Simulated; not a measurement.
System: WO₃ (P6/mmm, No. 191, 12 atoms in the cell; start mp-545665; a measured phase of this formula has another space group). Method: r²SCAN+rVV10 (plane waves, PAW).

Numerical settings: plane-wave cutoff 560 eV, 6×6×10 k mesh (along the axes of the cell as run), Fermi–Dirac smearing 0.01 eV, no spin polarisation, scalar-relativistic PAW data made under PBE.

Cell (relaxed at this level):

```cif
data_O9W3
_chemical_formula_sum 'W3 O9'
_space_group_name_H-M_alt 'P6/mmm'
_space_group_IT_number 191
_space_group_name_Hall '-P 6 2'
_cell_length_a 7.36963
_cell_length_b 7.36963
_cell_length_c 3.79198
_cell_angle_alpha 90.000
_cell_angle_beta 90.000
_cell_angle_gamma 120.000
loop_
_atom_site_label
_atom_site_type_symbol
_atom_site_symmetry_multiplicity
_atom_site_Wyckoff_symbol
_atom_site_fract_x
_atom_site_fract_y
_atom_site_fract_z
_atom_site_occupancy
W1 W 3 f 0.00000 0.50000 0.00000 1
O1 O 6 l 0.21396 0.42792 0.00000 1
O2 O 3 g 0.50000 0.50000 0.50000 1
```

Question: What does this level give for the band gap and direct gap at Γ?

Answer: 
- band gap: 0.98 eV (on the SCF k mesh)
- direct gap at Γ: 2.05 eV

Note: the relaxation could not lower the start's symmetry, so the cell can be a saddle point above a distorted one.

Spin–orbit coupling is not included.

Static lattice: no zero-point or thermal effects.

A start named mp-… is a Materials Project structure, which need not be a measured phase.
